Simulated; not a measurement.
```cif
data_KO3Ta
_chemical_formula_sum 'K1 Ta1 O3'
_space_group_name_H-M_alt 'Pm-3m'
_space_group_IT_number 221
_space_group_name_Hall '-P 4 2 3'
_cell_length_a 3.99017
_cell_length_b 3.99017
_cell_length_c 3.99017
_cell_angle_alpha 90.000
_cell_angle_beta 90.000
_cell_angle_gamma 90.000
loop_
_atom_site_label
_atom_site_type_symbol
_atom_site_symmetry_multiplicity
_atom_site_Wyckoff_symbol
_atom_site_fract_x
_atom_site_fract_y
_atom_site_fract_z
_atom_site_occupancy
K1 K 1 b 0.50000 0.50000 0.50000 1
Ta1 Ta 1 a 0.00000 0.00000 0.00000 1
O1 O 3 d 0.00000 0.00000 0.50000 1
```

Levels: band masses from r2SCAN with spin-orbit coupling, rigid bands; dielectric response from LDA, in a smaller cubic cell (a = 3.952 Å), on which the static ε depends strongly.

Estimate the Fröhlich constants, and say whether a simple formula would give the polar-limited mobilities at 300 K.

electrons: mass 0.48 mₑ, α = 1.63, intermediate coupling to a stiff mode, where neither simple mobility formula holds; holes: mass 2.0 mₑ, α = 3.3, intermediate coupling to a stiff mode, where neither simple mobility formula holds (ε∞ 5.5, static ε 200, LO 79 meV).

Model: isotropic Fröhlich coupling of one parabolic band to one effective longitudinal optical (LO) phonon, from the dielectric constants and phonon modes at the zone centre, chosen so that α equals the sum over the polar modes. Acoustic, nonpolar, intervalley and impurity scattering are left out, and they lower the mobility further; with several valleys or bands the averaged mass is a rough stand-in. Semilocal functionals tend to overestimate ε∞, which makes α low and the mobility high.
